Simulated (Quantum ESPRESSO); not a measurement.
Output of a Quantum ESPRESSO run (abridged):

```
     Message from routine setup:
     using ibrav=0 with symmetry is DISCOURAGED, use correct ibrav instead
     G-vector sticks info
     --------------------
     sticks:   dense  smooth     PW     G-vecs:    dense   smooth      PW
     Sum        2471    2471    689               120683   120683   17343

     bravais-lattice index     =            0
     lattice parameter (alat)  =       7.2589  a.u.
     unit-cell volume          =    1139.4694 (a.u.)^3
     number of atoms/cell      =            8
     number of atomic types    =            3
     number of electrons       =        78.00
     number of Kohn-Sham states=           47
     kinetic-energy cutoff     =      85.0000  Ry
     charge density cutoff     =     340.0000  Ry
     scf convergence threshold =      1.0E-10
     mixing beta               =       0.7000
     number of iterations used =            8  plain     mixing
     Exchange-correlation= PBESOL
                           (   1   4  10   8   0   0   0)

     crystal axes: (cart. coord. in units of alat)
               a(1) = (   1.000000   0.000000   0.000000 )
               a(2) = (   0.000000   1.130311   1.317853 )
               a(3) = (   0.000000  -1.130311   1.317853 )

     reciprocal axes: (cart. coord. in units 2 pi/alat)
               b(1) = (  1.000000  0.000000 -0.000000 )
               b(2) = ( -0.000000  0.442356  0.379405 )
               b(3) = (  0.000000 -0.442356  0.379405 )

     ./Mg.upf
     Pseudo is Norm-conserving, Zval = 10.0
     Using radial grid of 1510 points,  4 beta functions with:

     ./B.upf
     Pseudo is Norm-conserving + core correction, Zval =  3.0
     Using radial grid of 1534 points,  4 beta functions with:

     ./Bi.upf
     Pseudo is Norm-conserving + core correction, Zval = 15.0
     Using radial grid of 1474 points,  8 beta functions with:

     atomic species   valence    mass     pseudopotential
     Mg               10.00    24.30500     Mg( 1.00)
     B                 3.00    10.81000     B ( 1.00)
     Bi               15.00   208.98040     Bi( 1.00)

      4 Sym. Ops. (no inversion) found

   Cartesian axes

     site n.     atom                  positions (alat units)
         1        Mg     tau(   1) = (   0.5000000  -0.5442674   1.7019538  )
         2        Mg     tau(   2) = (   0.5000000   0.5442674   1.7019538  )
         3        Mg     tau(   3) = (   0.0000000  -0.7519508   1.0071029  )
         4        Mg     tau(   4) = (   0.0000000   0.7519508   1.0071029  )
         5        Mg     tau(   5) = (   0.0000000   0.0000000   1.6692447  )
         6        Mg     tau(   6) = (   0.0000000   0.0000000   0.3963837  )
         7        B      tau(   7) = (   0.5000000   0.0000000   2.0430931  )
         8        Bi     tau(   8) = (   0.5000000   0.0000000   1.0159852  )

     number of k points=    12  Methfessel-Paxton smearing, width (Ry)=  0.0073
                       cart. coord. in units 2pi/alat
        k(    1) = (   0.0000000   0.0000000   0.0000000), wk =   0.0444444
        k(    2) = (   0.0000000  -0.1474520   0.1264684), wk =   0.1777778
        k(    3) = (   0.0000000   0.0000000   0.2529367), wk =   0.0888889
   [... 9 lines left out ...]

     Dense  grid:   120683 G-vectors     FFT dimensions: (  45,  75,  75)

     Initial potential from superposition of free atoms

     starting charge      77.9943, renormalised to      78.0000

     Self-consistent Calculation

     iteration #  1     ecut=    85.00 Ry     beta= 0.70
     Davidson diagonalization with overlap
     ethr =  1.00E-02,  avg # of iterations =  4.4

     total energy              =    -880.18811860 Ry
     estimated scf accuracy    <       1.03449975 Ry

     iteration #  2     ecut=    85.00 Ry     beta= 0.70
     Davidson diagonalization with overlap
     ethr =  1.33E-03,  avg # of iterations =  5.5

     total energy              =    -879.98402229 Ry
     estimated scf accuracy    <       5.76064329 Ry

     iteration #  3     ecut=    85.00 Ry     beta= 0.70
     Davidson diagonalization with overlap
     ethr =  1.33E-03,  avg # of iterations =  4.0

     total energy              =    -880.78215127 Ry
     estimated scf accuracy    <       0.14835129 Ry

   [... 8 blocks of this kind left out ...]

     iteration # 12     ecut=    85.00 Ry     beta= 0.70
     Davidson diagonalization with overlap
     ethr =  1.24E-11,  avg # of iterations =  2.2

     total energy              =    -880.79851202 Ry
     estimated scf accuracy    <          1.1E-10 Ry

     iteration # 13     ecut=    85.00 Ry     beta= 0.70
     Davidson diagonalization with overlap
     ethr =  1.46E-13,  avg # of iterations =  4.0

     End of self-consistent calculation

          k = 0.0000 0.0000 0.0000 ( 15089 PWs)   bands (ev):

   -68.6524 -68.6506 -68.6201 -68.5665 -68.5664 -68.2784 -35.6445 -35.6281
   -35.6073 -35.6039 -35.5922 -35.5901 -35.5869 -35.5845 -35.5808 -35.5659
   -35.5613 -35.5428 -35.5418 -35.4979 -35.4975 -35.3031 -35.2533 -35.2191
   -15.5798 -15.5696 -15.5305 -15.5293 -15.5180  -4.3990  -0.5626   2.2608
     2.6107   3.3793   3.9775   4.6950   5.9215   6.8653   7.2527   8.0524
     9.7565  10.6496  10.9314  11.2317  11.6590  11.8363  12.0334

          k = 0.0000-0.1475 0.1265 ( 15092 PWs)   bands (ev):

   -68.6524 -68.6506 -68.6201 -68.5665 -68.5664 -68.2784 -35.6443 -35.6280
   -35.6072 -35.6036 -35.5924 -35.5903 -35.5869 -35.5846 -35.5808 -35.5665
   -35.5607 -35.5433 -35.5412 -35.4989 -35.4966 -35.3031 -35.2534 -35.2191
   -15.5798 -15.5696 -15.5304 -15.5293 -15.5180  -4.3633  -0.6954   1.9129
     2.7350   3.2439   4.3140   5.1356   6.4236   6.9841   7.8984   8.1994
     8.6736   9.3707  10.3019  10.7698  11.3761  11.5977  11.9382

   [... 10 blocks of this kind left out ...]

     the Fermi energy is     7.0670 ev

!    total energy              =    -880.79851202 Ry
     estimated scf accuracy    <          3.8E-11 Ry
     smearing contrib. (-TS)   =      -0.00059508 Ry
     internal energy E=F+TS    =    -880.79791694 Ry

     The total energy is F=E-TS. E is the sum of the following terms:
     one-electron contribution =    -599.43948594 Ry
     hartree contribution      =     294.11339073 Ry
     xc contribution           =    -138.28918982 Ry
     ewald contribution        =    -437.18263191 Ry

     convergence has been achieved in  13 iterations

     Forces acting on atoms (cartesian axes, Ry/au):

     atom    1 type  1   force =     0.00000000   -0.00350191   -0.00002105
     atom    2 type  1   force =     0.00000000    0.00350191   -0.00002105
     atom    3 type  1   force =     0.00000000    0.00178474    0.00397909
     atom    4 type  1   force =     0.00000000   -0.00178474    0.00397909
     atom    5 type  1   force =     0.00000000    0.00000000   -0.00841013
     atom    6 type  1   force =     0.00000000    0.00000000   -0.00307882
     atom    7 type  2   force =     0.00000000    0.00000000    0.00450483
     atom    8 type  3   force =     0.00000000    0.00000000   -0.00093197

     Total force =     0.012804     Total SCF correction =     0.000022

          total   stress  (Ry/bohr**3)                   (kbar)     P=        0.16
  -0.00006703   0.00000000   0.00000000           -9.86        0.00        0.00
   0.00000000   0.00004641   0.00000000            0.00        6.83        0.00
   0.00000000   0.00000000   0.00002398            0.00        0.00        3.53

   JOB DONE.
```

Problem. Write an input that gives this output.

Solution. Other spellings and defaults could give the same log, and not every line can be read from it. The input that was run (DFT, PBEsol, plane waves, PseudoDojo standard norm-conserving (PBESOL) pseudopotentials):

```fortran
&control
 calculation = 'scf'
 prefix = 'run'
 outdir = './tmp/'
 pseudo_dir = './'
 tprnfor = .true.
 tstress = .true.
/
&system
 ibrav = 0
 nat = 8
 ntyp = 3
 ecutwfc = 85
 occupations = 'smearing'
 smearing = 'mp'
 degauss = 0.0073499
/
&electrons
 conv_thr = 1.0d-10
/
ATOMIC_SPECIES
Mg    24.3050  Mg.upf
B     10.8100  B.upf
Bi   208.9804  Bi.upf
ATOMIC_POSITIONS angstrom
Mg    1.920615500   -2.090656795    6.537597817
Mg    1.920615500    2.090656795    6.537597817
Mg    0.000000000   -2.888416554    3.868514899
Mg    0.000000000    2.888416554    3.868514899
Mg    0.000000000    0.000000000    6.411954609
Mg    0.000000000    0.000000000    1.522601297
B     1.920615500    0.000000000    7.847992696
Bi    1.920615500    0.000000000    3.902633965
K_POINTS automatic
5 3 3  0 0 0
CELL_PARAMETERS angstrom
   3.841231000     0.000000000     0.000000000
   0.000000000     4.341786000     5.062176000
   0.000000000    -4.341786000     5.062176000
```

The starting cell comes from a database of computed structures (which also holds hypothetical and non-ambient phases and stackings), without a prior relaxation at this level. Its lattice was rescaled by a random factor within 2.5 % of one.
